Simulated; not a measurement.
Consider ZrS$_{2}$ in the CdI2 type structure (space group P-3m1, No. 164; a = 3.5781 Å, c = 5.5401 Å; layered, stacked along the Cartesian z axis). Axes: x lies along a and z along c of the hexagonal cell.

Computed with Kohn–Sham DFT with the PBEsol-D3(BJ) functional, run with PAW and 420 eV plane waves, no SOC.

Before the change:

Band gap: 0.29 eV
Hole mass: 0.17 mₑ along c, 2.1 mₑ across (at Γ)
Pressure: 0.00 GPa

It is then changed as follows: biaxial strain −1.00 %, plane normal [001], relaxed out of plane (Cartesian); in-plane vectors clamped, the third vector and the atoms free.

Task: What happens to the band gap?

Result: The band gap shrinks by 0.08 eV (0.29 eV → 0.21 eV).

Task: What does the calculation give for the hole mass after the change?

Result: The hole mass goes from 0.17 mₑ along c, 2.1 mₑ across (at Γ) to 0.16 mₑ out of plane, 2.4 mₑ in plane (at Γ).

Task: What happens to the pressure?

Result: The pressure (mean of the normal stresses, compression positive) goes from zero to 1.17 GPa.

Task: Predict the new ratio −ε⊥/ε∥.

Result: The ratio −ε⊥/ε∥ is 0.33.

Masses are band curvatures over ±0.01 Å⁻¹ around the edge. No phonon test of stability was made. A zero or small gap of ZrS2 can be the functional's error rather than a property of the material.
